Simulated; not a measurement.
Terminations of the (011) face of monoclinic ZrO2 against the chemical potential of O. Δμ(O) runs from -5.13 eV (Zr-rich) to 0 (O-rich), a span set by the bulk's formation energy; reservoirs: ½ O2(g), hcp Zr. Values are surface energies in J/m², without vibrational terms. Labels give the top and bottom planes; other terminations than these are not in the comparison.

Calculation: PBE (plane waves to 420 eV, PAW).

Terminations: 2 O / 2 O (stoichiometric); 2 O / 2 O (excess 2 O).

Question: Which termination is lowest at each limit, and at what surface energy?

Answer: Zr-rich: 2 O / 2 O (stoichiometric), 1.30 J/m²; O-rich: 2 O / 2 O (stoichiometric), 1.30 J/m².
